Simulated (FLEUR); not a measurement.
FLEUR run on ZnGa₂Se₄ (I-4, 7 atoms in the cell): self-consistent single point.

Computed with PBEsol, all-electron FLAPW (FLEUR), scalar-relativistic valence run with FLEUR.

The change in words: lattice scaled by 0.98. Reference geometry:
```xyz
7
Lattice="-2.7343 2.7343 5.3852 2.7343 -2.7343 5.3852 2.7343 2.7343 -5.3852" Properties=species:S:1:pos:R:3 pbc="T T T"
Zn     0.0000     0.0000     5.3852
Ga     2.7343     0.0000     2.6926
Ga     0.0000     0.0000     0.0000
Se    -1.3276     1.4454     3.9615
Se     1.4454     1.3276     6.8088
Se     4.0619     1.2889    -1.4236
Se     1.2889     1.4067     1.4236
```

Reference input (self-consistent single point, DFT, PBEsol, all-electron FLAPW (FLEUR), scalar-relativistic valence): Kmax = 3.9 1/bohr; GmaxXC = 11.7 1/bohr; xcFunctional = PBEs; jspins = 1; l_soc = F; mode = hist; fermiSmearingEnergy = 0.00183747 Htr; mesh (inpgen div1-3) = 3 3 3; inpgen gamma flag = false; Gmax = 11.7 1/bohr; numbands = 0; maxIterBroyd = 99. This run's input differs from it in these lines:

```diff
@@ -3,6 +3,6 @@
 &input film=f /
--0.4124334376 0.4124334376 0.8122790894
-0.4124334376 -0.4124334376 0.8122790894
-0.4124334376 0.4124334376 -0.8122790894
-12.5282808115
+-0.4124334406 0.4124334406 0.8122790864
+0.4124334406 -0.4124334406 0.8122790864
+0.4124334406 0.4124334406 -0.8122790864
+12.2777152883
 1.0 1.0 1.0
@@ -49,5 +49,5 @@
          <bravaisMatrix>
-            <row-1>   -5.1670819223050630     5.1670819223050630    10.1764605293127133</row-1>
-            <row-2>    5.1670819223050630    -5.1670819223050630    10.1764605293127133</row-2>
-            <row-3>    5.1670819223050630     5.1670819223050630   -10.1764605293127133</row-3>
+            <row-1>   -5.0637403590607892     5.0637403590607892     9.9729313574596361</row-1>
+            <row-2>    5.0637403590607892    -5.0637403590607892     9.9729313574596361</row-2>
+            <row-3>    5.0637403590607892     5.0637403590607892    -9.9729313574596361</row-3>
          </bravaisMatrix>
```

Output (repeated stretches shortened):

```
 Iteration:     1   Distance:       6.78062993 me/bohr^3
 Iteration:     2   Distance:       6.12321562 me/bohr^3
 Iteration:     3   Distance:       4.10406413 me/bohr^3
 Iteration:     4   Distance:       1.92299520 me/bohr^3
 Iteration:     5   Distance:       1.54402207 me/bohr^3
   [... 10 lines left out ...]
 Iteration:    16   Distance:       0.00008832 me/bohr^3
 Iteration:    17   Distance:       0.00003855 me/bohr^3
 Iteration:    18   Distance:       0.00001079 me/bohr^3
 Iteration:    19   Distance:       0.00000553 me/bohr^3
 Reset of history
 Run finished successfully
 Stop message:
   Structural relaxation: new displacements generated

[file out, last iteration]
             iter=     20
[...]
          total density-effective poten   -2.4613084745E+04
          total charge density-energy d   -5.6441405517E+02
 Updated energy parameters for spin:           1
[...]
 fermi energy and band-weighting factors:
   [... 7 lines left out ...]

[...]
FERMIE:
          first approx. to ef    (T=0)  :   0.197921 htr   (energy of the highest occ. eigenvalue)
          number of occ. states  (T=0)  :        306
          first approx. to seigv (T=0)  : -68.511104 htr
          sum of weights of occ. states :  51.000000
          sum of semicore charge        :   0.000000 e
FERHIS:  Fermi-Energy by histogram:
          bandgap                     :   0.069646 htr
   [... lines left out ...]
          charge neutrality (T=0)     :   0.000000    (zero if the highest occ. eigenvalue is "entirely" occupied)
 Direct bandgap for spin            1 :    6.9646001250591644E-002  Htr
 ---->    free energy=                    -15394.5069157005 htr
   [... lines left out ...]
 TOTAL FORCE FOR ATOM TYPE=  2  X=  0.000   Y=  5.064   Z= -4.986
                       FX_TOT= 0.000000 FY_TOT= 0.000000 FZ_TOT= 0.000000
 TOTAL FORCE FOR ATOM TYPE=  3  X=  0.000   Y=  0.000   Z=  0.000
                       FX_TOT= 0.000000 FY_TOT= 0.000000 FZ_TOT= 0.000000
 TOTAL FORCE FOR ATOM TYPE=  4  X=  2.605   Y= -2.387   Z= -2.636
                       FX_TOT= 0.013656 FY_TOT= 0.007040 FZ_TOT=-0.007726
```

The run converged in 19 iterations. FLEUR gives forces in its relaxation mode, with a further iteration, so its stop message speaks of a relaxation. Against the reference run the free energy goes up by 48.2 meV/atom and the gap on the mesh goes from 1.634 to 1.895 eV.

The starting cell comes from a database of computed structures (which also holds hypothetical and non-ambient phases and stackings), without a prior relaxation at this level. Its lattice was rescaled by a random factor within 2.5 % of one. For this run, on top of that: lattice scaled by 0.98. Values depend on the basis (sphere radii, cutoffs, local orbitals), which need not be converged.

Cost on one core of a shared machine: roughly 7 min.
